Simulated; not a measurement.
Starting geometry of a relaxation of a model of amorphous Si60C24N48, as a machine-learned potential (CHGNet) left it. It is a model cell: composition and starting density were chosen by hand, and all elements were melted together.

```
C2N4Si5
1.0
   11.64373     0.00000     0.00000
    0.00000    11.64373     0.00000
    0.00000     0.00000    11.64373
Si C N
60 24 48
Cartesian
  3.67857   0.25057   7.27471
  3.01068   6.55265   4.53671
  3.72165   1.10237   2.59491
  1.20925   4.17959   1.49875
  5.73540   7.69221   5.09667
  4.07004   5.06762   0.70456
  9.87036   1.66841   4.82372
  8.82337   1.35817  10.57856
  7.66459   1.53134   1.11929
  2.00258   9.67024  11.13031
  9.07425  10.43392   6.88912
  0.50152   4.69635   9.01653
  2.71677   3.76330   4.33559
  7.68377  10.80027  10.19241
  9.97496   3.40797   1.67954
  4.76064   9.87436   9.45104
  1.35144   2.54207   7.22353
  5.94251  10.04155   6.45694
  7.05098   2.40011   3.86398
  1.51683   9.56820   7.56983
  0.80841   6.75314  11.46450
  4.26862   2.83821   5.72940
  1.13956   1.76761   3.10416
 11.25849  11.44192   3.77864
  5.35035   7.54864   9.54302
 10.87217   9.79268   9.74342
  6.04404   4.09264   1.45714
  5.53552   4.92411   4.07245
  0.29588   6.82735   2.62166
  1.98380   8.71204   2.63706
  1.15329   7.22324   6.68993
  8.74852   7.51187   9.87863
  4.99446   0.41938   4.46977
 10.93304   9.56563   1.03832
  6.79987   9.27477   2.76296
  2.38113   7.08813   9.49495
  6.25087   3.03269  10.52721
  8.66458   7.74520   4.58404
  3.28432   3.08665   9.31006
  8.62292  10.17901   0.67895
  9.12903   1.52520   7.82264
  1.45436   1.30109  10.17352
  7.78415  11.31407   3.31594
  6.26501   4.03677   6.83048
 11.05150   1.22816   0.96486
  1.31044  11.22404   1.02469
  6.78643   0.03441   8.24191
  3.34584   5.20994   7.44782
 11.03521   3.48079   6.60087
  1.29419  10.37958   5.19671
  9.94082   8.42287   7.43357
 10.63537   6.09839   6.63517
  4.58281   4.85419  10.08936
  8.33358   5.26634   2.66607
  6.04191   9.08690   0.30602
  7.29546   7.22659   7.34176
 11.57107   0.17898   7.89246
  3.94332   9.42785   3.93324
  8.93602   3.88131   8.87640
  3.84752   7.41959   0.65917
  3.11327  10.61446   9.94857
  9.42529  11.55221   4.26596
  2.16873   0.04031   2.64259
  3.99691   6.29434   8.94264
  8.89279   5.04183  10.34547
 10.38430   4.81811   4.06367
  0.06564   2.77492   1.81714
  7.13557   7.45965   9.13778
 10.87665   4.76203   5.35369
 10.44163   6.12382   3.44617
  2.24045   2.86085  10.88221
  2.27546  10.33096   3.63615
  2.33742   7.83352  11.25136
  9.39087  10.29564   5.03843
  9.34164   3.92457   3.42457
  2.04247   3.99693   8.16203
  3.93144   8.73825   2.07990
  6.61157   5.73600   6.59013
  9.02298   7.16748   6.41540
  7.41445   3.18794   7.92943
  2.93923   0.36232   9.74180
  7.29644   1.77150   7.77760
  6.04249   5.98276   5.37996
  8.26140   4.71398  11.59749
  5.19640   9.38375   1.83708
  8.05190  11.62882   1.66793
  7.13704   1.66795  11.13159
  0.58098   0.72260  11.50743
  0.89964   8.89238   6.00915
  9.85973  11.62482   7.86676
  6.73867   2.56284   2.13474
  8.72507   2.82217   4.14999
  0.39510  10.35146   8.60494
  9.91479   2.19221   6.45317
  2.53311   6.18277   6.18722
  7.40532  10.80626   6.87838
  0.14565   9.54125  11.13745
  7.02515   4.19162   0.01098
  0.62161   1.51888   8.64145
  9.53356   2.32437   9.36899
  5.27207   7.68421  11.33233
  0.27969   8.49273   2.03570
  9.44144   1.98037   0.65866
 11.55442   1.46564   4.24834
 11.24807  11.29360   1.86503
  4.52452   3.94890   7.04170
  0.66193   5.78805   1.22115
  9.05404   4.88795   1.06623
  1.77530   7.16608   3.50096
  5.10890  10.87917   7.85661
  6.14082   8.38904   6.60741
  6.61766   5.15774   2.70825
  9.52057   9.19073   4.34099
  6.71372   0.76672   4.19965
  5.98552   3.32679   4.99851
 10.03368   8.42900   9.17142
  2.66453   2.58289   3.09573
  7.55887   8.88821   1.18644
  0.98081   6.03700   9.90358
  5.97419  10.36347  10.76079
  1.85130   8.01447   8.15842
  7.01039   8.14131   4.00976
  5.03364  10.38403   4.93033
  9.61720   6.12007  10.34877
 10.56981   4.63047   8.06890
  4.35240   1.16434   5.97843
  2.22426   3.64408   0.22644
  2.38209  10.87403   6.73165
  3.80974   5.11107   3.83683
  3.58898   1.18692   8.79247
  9.14404   6.68406   3.25199
  4.07233   7.91474   4.71733
```

All values below come from PBE, scalar-relativistic without spin-orbit coupling (plane waves to 420 eV, PAW). Sampling: the zone centre alone; Fermi-Dirac width 0.02 eV; no spin polarisation. The cell may change its volume and shape.

Neighbours within Si-Si 2.60 Å, Si-C 2.19 Å, Si-N 2.14 Å, C-C 1.78 Å, C-N 1.70 Å, N-N 1.70 Å count as bonded. Two cations that share two anions don't count as bonded, nor two that share one unless they lie closer than Si-Si 2.38 Å, Si-C 2.00 Å, C-C 1.63 Å.

**Question.** What does the relaxation do?

**Answer.** The energy falls by 122 meV/atom in 39 steps, and the largest force component goes from 2.69 to 0.019 eV/Å. The run converged. The volume changes by +0.7 %, to 1589.9 Å³ (the energy change holds a step of up to some meV/atom where a fresh plane-wave basis is taken at the new cell). Stress components of up to 0.1 GPa stay. Mean coordination at one set of cut-offs (metal atoms count anions alone where O, N, F or Cl are present): Si 3.87 to 3.97, C 3.42 to 3.58, N 3.04 to 3.00. A later run seeded with moments lost them.

**Question.** Which 6 atoms move most, and how (Å, apart from the cell's own change and a common shift)?

**Answer.** 
| atom | dx | dy | dz |
|---|---|---|---|
| Si8 | -0.72 | -0.45 | -0.65 |
| Si50 | -0.59 | 0.22 | 0.85 |
| Si20 | 0.36 | 0.19 | 0.92 |
| Si52 | 0.25 | 0.29 | -0.84 |
| C77 | -0.38 | -0.08 | -0.72 |
| C80 | 0.06 | 0.40 | 0.70 |
